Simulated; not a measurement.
Functionals compared on H on the 1x1 (10-10) surface of wurtzite ZnO (cut with top plane O + Zn), one in a 2x1 cell, started at the site 'over O at depth 0.9 Å', in the program (plane waves, PAW). The structure was relaxed with PBE; the other rows are single points on it, each with its references at the same level. Cutoff 420 eV (500 eV for r2SCAN). The points keep PBE's geometry, so the relaxation of a polaron and the settling of charge on one site are left out. HSE06 used the coarser mesh 3x3x1.

Host crystal: wurtzite ZnO, with a band gap (PBE, scalar-relativistic without spin-orbit coupling).

Slab: 33 atoms, 9.4 Å thick at the start under the adsorbate (thin: gaps and levels are the slab's own); k 3x4x1, smearing 0.01 eV, dipole-corrected; 16 atoms held, the rest relaxed; symmetry of the start imposed; spin-polarised, ending with about 0.8 μB a cell, a value that depends on the mesh; orders that need a larger cell were not tried, no spin-orbit, no U, no dispersion correction. The slab shows no gap over 0.04 eV on its mesh. It is one chosen start, not shown to be the lowest state of the adsorbate: under the imposed symmetry H ends 1.44 Å from the nearest O and 1.90 Å from two Zn, much too far from O for a normal O–H bond, so the energies are those of this unusual site and not of H bound as a hydroxyl. These notes are the PBE run's. r2SCAN: The program's check for a lower electronic state was not made. HSE06: The program's check for a lower electronic state was not made. Adsorption energies are against ½ H2(g). A negative adsorption energy means that the adsorbate is more stable on the surface than in its reference.

```json
[
 {"functional": "PBE", "adsorption energy (eV)": "2.20"},
 {"functional": "RPBE", "adsorption energy (eV)": "(withheld)"},
 {"functional": "r2SCAN", "adsorption energy (eV)": "2.28"},
 {"functional": "HSE06", "adsorption energy (eV)": "2.40"}
]
```

**Question.** Complete the blanks.

**Answer.** 
- RPBE, adsorption energy (eV): 2.33

The program is an electronic-structure code.
